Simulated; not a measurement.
```xyz
96
Lattice="5.6470 -0.0004 0.0422 -0.0003 5.6462 0.1017 0.3922 -1.0141 26.8312" Properties=species:S:1:pos:R:3 pbc="T T T"
C      4.6741     3.6017     1.8647
C      2.4008     4.8069     1.8012
C      3.6464     1.5121     1.8117
C      1.2994     2.5649     1.8293
C      5.8853     0.3533     1.7106
C      3.3128     3.7540     1.1984
C      1.2864     5.3002     0.9623
C      2.6877     2.5028     1.1856
C      5.6647     2.7810     1.0253
C      4.9155     1.3064     0.9223
C      5.2895     1.9468     3.6619
C      2.9845     3.0947     3.6685
C      4.1270     5.3529     3.6263
C      1.8964     0.8221     3.5642
C      0.7021     4.2403     3.6359
C      4.1595     2.5270     2.8503
C      1.7907     3.6838     2.7906
C      3.0293     0.2970     2.6070
C      0.8080     1.3906     2.6949
C      5.2352     4.7915     2.7083
C      4.6763     3.6254     5.4430
C      2.4192     4.7559     5.4417
C      3.5546     1.3583     5.3911
C      1.2934     2.4936     5.4037
C      5.8114     0.2322     5.3880
C      3.5505     4.2132     4.5447
C      1.2965     5.3371     4.5470
C      2.4286     1.9383     4.5106
C      5.8153     3.0748     4.5629
C      4.6963     0.8027     4.4914
C      5.2312     1.8963     7.2029
C      2.9732     3.0245     7.2062
C      4.1018     5.2833     7.2530
C      1.8432     0.7671     7.1557
C      0.7140     4.1541     7.2090
C      4.1080     2.4759     6.3104
C      1.8538     3.6058     6.3155
C      2.9783     0.2187     6.2600
C      0.7171     1.3487     6.2669
C      5.2398     4.7337     6.3596
C      4.6508     3.5587     9.0140
C      2.3910     4.6861     9.0164
C      3.5273     1.2971     8.9638
C      1.2663     2.4275     8.9696
C      5.7841     0.1700     8.9619
C      3.5303     4.1384     8.1223
C      1.2712     5.2677     8.1255
C      2.4016     1.8786     8.0743
C      5.7894     3.0089     8.1208
C      4.6604     0.7497     8.0696
C      5.1957     1.8444    10.7801
C      2.9480     2.9550    10.7858
C      4.0755    -0.4311    10.7117
C      1.8164     0.7075    10.7221
C      0.6933     4.0785    10.7833
C      4.0800     2.4135     9.8841
C      1.8252     3.5362     9.8890
C      2.9514     0.1521     9.8274
C      0.6910     1.2885     9.8391
C      5.2145     4.6675     9.9300
C      4.6580     3.4810    12.6686
C      2.4407     4.5919    12.5419
C      3.4404     1.2590    12.5494
C      1.2154     2.3580    12.6259
C      5.7299     0.1169    12.4187
C      3.5395     4.0521    11.6957
C      1.2608    -0.4500    11.5576
C      2.3499     1.8261    11.6717
C      5.7665     2.9426    11.7419
C      4.6019     0.7000    11.6108
C      4.9841     1.3295    14.3215
C      2.9095     2.9059    14.4251
C      4.2159    -0.1350    14.2320
C      1.5484     0.1499    14.0570
C      0.9223     4.5345    14.1388
C      4.0239     2.3205    13.5681
C      1.8459     3.5019    13.5283
C      2.9274     0.0814    13.3979
C      0.6037     1.1298    13.4002
C      5.2186     4.6828    13.5055
Se     2.7094     1.1891    18.7045
Se     0.1770     4.2511    18.7046
Se     0.1897     1.8227    16.0305
Se     3.5137     4.1643    15.7583
Se     2.8063     1.2581    24.7205
Se     0.0192     4.0368    24.3857
Se     0.0362     1.2812    21.6186
Se     2.9020     4.0933    21.6514
Zn     4.3129    -0.0895    20.1553
Zn     1.4416     2.7371    20.2218
Zn     1.4629    -0.1807    16.7135
Zn     4.3617     2.5899    17.7823
Zn     4.6538    -0.0218    25.8709
Zn     1.1200     3.0370    26.2994
Zn     1.5692    -0.0963    23.0703
Zn     4.1560     2.5658    23.1463
```

The first 80 atoms are the substrate (C-dia), the rest the film (ZnSe-zb).

All values below come from PBE (plane waves to 420 eV, PAW). Scalar-relativistic, without spin–orbit coupling; PBE gaps are too small against experiment. Its k-point mesh 4×4×1, Fermi–Dirac width 0.05 eV.

Q: Describe the structure and bonding at the two interfaces.

A: A periodic stack without vacuum, zinc-blende ZnSe (0 0 1) on diamond (0 0 1) (film strained to the substrate, started from cuts of the bulks and a machine-learned relaxation; slabs C80 and Se8Zn8, which can lie off the formulas): substrate slab C80, film Se8Zn8, surface cells [[-3, -1], [-1, -2]] and [[0, -1], [2, 1]], film strained by -1.5 and -1.5 %, outermost planes C/C and Se/Zn as cut, which need not be the usual terminations and can put a slab off its formula.
- interface area = 31.9 Å²
- period = 26.84 Å
- heights between the nearest atoms of the two slabs at the two interfaces = 1.31 and 1.47 Å
- C–Zn contacts across the interfaces within 1.22 times the sum of covalent radii = 3, mean 2.05 Å
- C–Se contacts across the interfaces within 1.22 times the sum of covalent radii = 3, mean 2.01 Å
- two interfaces = unlike (C–Se contacts at one, C–Zn at the other)
- spin-polarised check at this geometry = only a weak moment is left (0.04 μB net and 0.38 μB absolute per cell), energy lower by no more than about 0.01 eV per cell
